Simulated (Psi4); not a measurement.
Psi4 1.11, PBE0/def2-svp: Mo(NMe)(NtBu)(F)2 (C[N]=[Mo]([F])([F])=[N]C(C)(C)C), 22 atoms. The geometry is a generated start, not checked to be a minimum at this level.

task: gradient
method: pbe0
basis: def2-svp
memory: 7 GB
scf_type: df (default)
guess: auto, which took SAD (default)
diis_max_vecs: 10 (default)
scf_initial_accelerator: adiis (default)
e_convergence: 1e-08 (default)
d_convergence: 1e-08 (default)
effective core potentials: those of the basis set, past Kr
basis functions (reference run): 217
grid points (reference run): 3917197

```xyz
22

Mo     0.3452     2.1474    -0.0460
N      1.6593     1.7643    -1.1199
C      2.5942     1.1108    -1.9515
H      2.4999     1.4597    -2.9850
H      3.6175     1.3112    -1.6169
H      2.4273     0.0227    -1.9356
N     -0.5841     0.7746     0.4716
C     -0.8928    -0.5918     0.6194
C     -0.1451    -1.3618    -0.4869
C     -0.3999    -1.0542     2.0015
C     -2.4063    -0.8238     0.4893
H     -0.3599    -2.4269    -0.4344
H     -0.4518    -0.9738    -1.4595
H      0.9266    -1.1962    -0.3637
H     -0.6110    -2.1117     2.1538
H      0.6753    -0.8777     2.0720
H     -0.8980    -0.4750     2.7786
H     -2.6410    -1.8782     0.6230
H     -2.9362    -0.2432     1.2426
H     -2.7392    -0.5014    -0.4952
F     -0.8304     3.1538    -1.0453
F      1.1506     2.7713     1.4881
```
Charge 0, spin multiplicity 1.

Differences are taken against the run with dft_radial_points = 200, dft_spherical_points = 974, dft_pruning_scheme = none (default); no run here is proven converged. One run each, on a shared machine, so no times are given.

Settings tried, all else as in the reference:
- dft_radial_points = 75 (default), dft_spherical_points = 302 (default), dft_pruning_scheme = treutler
- dft_radial_points = 50, dft_spherical_points = 194
- dft_radial_points = 75 (default), dft_spherical_points = 302 (default)
- dft_radial_points = 99, dft_spherical_points = 590, dft_pruning_scheme = treutler
- dft_radial_points = 99, dft_spherical_points = 590
- dft_radial_points = 150, dft_spherical_points = 770
- dft_radial_points = 75 (default), dft_spherical_points = 434
- dft_radial_points = 25, dft_spherical_points = 50
- dft_radial_points = 75 (default), dft_spherical_points = 302 (default), dft_pruning_scheme = robust
- dft_radial_points = 35, dft_spherical_points = 110

**Question.** Which of these stay within 10 meV/atom in energy, 100 meV/Å in forces (largest component) of the reference run?

**Answer.** Within it: dft_radial_points = 150, dft_spherical_points = 770; dft_radial_points = 99, dft_spherical_points = 590, dft_pruning_scheme = treutler; dft_radial_points = 99, dft_spherical_points = 590; dft_radial_points = 75 (default), dft_spherical_points = 302 (default), dft_pruning_scheme = treutler; dft_radial_points = 75 (default), dft_spherical_points = 302 (default), dft_pruning_scheme = robust; dft_radial_points = 75 (default), dft_spherical_points = 302 (default); dft_radial_points = 75 (default), dft_spherical_points = 434; dft_radial_points = 50, dft_spherical_points = 194. Outside: dft_radial_points = 35, dft_spherical_points = 110; dft_radial_points = 25, dft_spherical_points = 50.

```tsv
setting	grid points	energy against the reference	difference in forces (largest component)
the reference	3917197	—	—
dft_radial_points = 150, dft_spherical_points = 770	2338590	under 0.001 meV/atom	2.1 meV/Å
dft_radial_points = 99, dft_spherical_points = 590, dft_pruning_scheme = treutler	634485	−0.059 meV/atom	4.3 meV/Å
dft_radial_points = 99, dft_spherical_points = 590	1187655	+0.0030 meV/atom	4.3 meV/Å
dft_radial_points = 75 (default), dft_spherical_points = 302 (default), dft_pruning_scheme = treutler	260832	−0.12 meV/atom	6.8 meV/Å
dft_radial_points = 75 (default), dft_spherical_points = 302 (default), dft_pruning_scheme = robust	321816	−0.064 meV/atom	6.9 meV/Å
dft_radial_points = 75 (default), dft_spherical_points = 302 (default)	463246	−0.064 meV/atom	6.9 meV/Å
dft_radial_points = 75 (default), dft_spherical_points = 434	665165	+0.016 meV/atom	10.0 meV/Å
dft_radial_points = 50, dft_spherical_points = 194	201658	+0.15 meV/atom	17 meV/Å
dft_radial_points = 35, dft_spherical_points = 110	80307	+0.60 meV/atom	150 meV/Å
dft_radial_points = 25, dft_spherical_points = 50	26206	−2.9 meV/atom	250 meV/Å
```

Total energies are compared; such shifts often cancel in part in energy differences. The gradients leave out the derivatives of the grid weights. No test of the SCF solution's stability was run. Also tried and not ranked: dft_radial_points = 99, dft_spherical_points = 590, dft_pruning_scheme = robust (same energy as a listed run). The tolerance is a choice made for this comparison.
